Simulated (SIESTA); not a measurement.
Short convergence ladders for InN (R3m, 2 atoms in the cell)

```
CELL_PARAMETERS angstrom
      0.00000     2.47755     2.47755
      2.47755     0.00000     2.47755
      2.47755     2.47755     0.00000
ATOMIC_POSITIONS crystal
  In 0.00583 0.00583 0.00583
  N  0.25000 0.25000 0.25000
```

Base method: SIESTA 5.4.2 with LDA PW92, numerical atomic orbitals DZP, PseudoDojo LDA standard norm-conserving potentials (rewritten from UPF to PSML).

Base settings: XC.functional = LDA; XC.authors = PW92; potentials = PseudoDojo LDA standard; PAO.BasisSize = DZP; PAO.EnergyShift = 0.005 Ry; MeshCutoff = 300 Ry; kgrid.MonkhorstPack = 4 4 4; OccupationFunction = FD; ElectronicTemperature = 20 meV; MaxSCFIterations = 150.

**The k-point mesh at a smearing width of 0.02 eV**

Only quantities that move along the ladder and can be compared are tabulated.

| kgrid.MonkhorstPack | free energy less the last step's (meV/atom) | pressure (GPa) |
|---|---|---|
| 6 6 6 | 3.65 | 1.11 |
| 9 9 9 | 0.36 | 1.05 |
| 10 10 10 | 0.20 | 1.04 |
| 13 13 13 | 0.05 | 1.04 |
| 15 15 15 | 0.02 | 1.03 |
| 22 22 22 | 0.00 | 1.03 |

Coarsest kgrid.MonkhorstPack that holds the free energy within 1 meV/atom of the last step, with all finer ones: 9 9 9; the step before is off by 3.7 meV/atom.

Coarsest kgrid.MonkhorstPack that holds the pressure within 0.05 GPa of the last step, with all finer ones: 9 9 9; the step before is off by 0.08 GPa.

**The width of Fermi-Dirac smearing**

In this ladder: kgrid.MonkhorstPack = 7 7 7.

Narrow widths need finer meshes than wide ones, so the last steps can hold mesh noise.

Only quantities that move along the ladder and can be compared are tabulated; pressure and forces are left out, as mesh noise rules them at narrow widths.

| ElectronicTemperature | free energy less the last step's (meV/atom) |
|---|---|
| 1000 meV | -234.37 |
| 500 meV | -23.86 |
| 300 meV | -4.46 |
| 200 meV | -1.45 |
| 100 meV | 0.00 |

Widest ElectronicTemperature that holds the free energy within 5 meV/atom of the last step, with all finer ones: 300 meV; the step before is off by 24 meV/atom.

**The width of Methfessel-Paxton smearing**

In this ladder: kgrid.MonkhorstPack = 7 7 7; OccupationFunction = MP; OccupationMPOrder = 1.

Narrow widths need finer meshes than wide ones, so the last steps can hold mesh noise.

Only quantities that move along the ladder and can be compared are tabulated; pressure and forces are left out, as mesh noise rules them at narrow widths.

| ElectronicTemperature | free energy less the last step's (meV/atom) |
|---|---|
| 1000 meV | 13.44 |
| 500 meV | 1.66 |
| 300 meV | 0.50 |
| 200 meV | 0.22 |
| 100 meV | -0.01 |
| 50 meV | 0.00 |

Widest ElectronicTemperature that holds the free energy within 2 meV/atom of the last step, with all finer ones: 500 meV; the step before is off by 13 meV/atom.

On the base run: the starting cell has typed, rounded lattice constants, without a prior relaxation at this level. Its lattice was rescaled by up to half a per cent. One atom was moved a little off its site on purpose. Values carry the incompleteness of an atom-centred basis. The run gives no clean gap (levels at the Fermi energy touch, overlap or are partly filled at this smearing), which alone does not show that the compound is a metal. Without a gap this mesh is coarse (it stands for a supercell whose shortest vector is 14 Å).

Left out of this page: 3 runs of the series outside the window shown, repeating another row's setting, or not comparable.
